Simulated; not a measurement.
# Cs2AgBiBr6, pressure series

Base system: Cs2AgBiBr6 (space group Fm-3m, No. 225; a = 11.477 Å).

Cell and atoms are relaxed at each pressure.

Levels (PAW, earlier PAW set): PBE (420 eV, no SOC); r2SCAN (500 eV, no spin-orbit coupling).

The base cell above is that of PBE; each level relaxes its own structures.

| case | band gap, PBE | band gap, r2SCAN |
|---|---|---|
| pressure −2 GPa | 1.58 eV | 1.89 eV |
| pressure −1 GPa | 1.43 eV | 1.76 eV |
| pressure 1.8 GPa | 1.21 eV | 1.56 eV |
| pressure 4.2 GPa | 1.09 eV | 1.44 eV |
| pressure 9 GPa | 0.91 eV | 1.25 eV |
| pressure 18 GPa | 0.64 eV | 0.95 eV |
| pressure 30 GPa | 0.34 eV | 0.62 eV |
| pressure 45 GPa | zero | 0.26 eV |
| pressure 60 GPa | zero | zero |

The two levels differ by at most about 0.35 eV. Near ties aside, they put the cases in the same order.

A case with no gap was solved on a k-mesh chosen for an insulator, which is coarse for it. With Bi present, leaving out spin-orbit coupling can change the band edges. Load acts through the strain it causes; cell and atoms are relaxed under it. Stability against distortions was not tested. No other phases were tried under pressure. No Hubbard U is applied, and correlation can decide whether such a compound is a metal. The final runs are not spin-polarised. The zero or small gap of Cs2AgBiBr6 under pressure 45 GPa and Cs2AgBiBr6 under pressure 60 GPa can change with the level of theory.
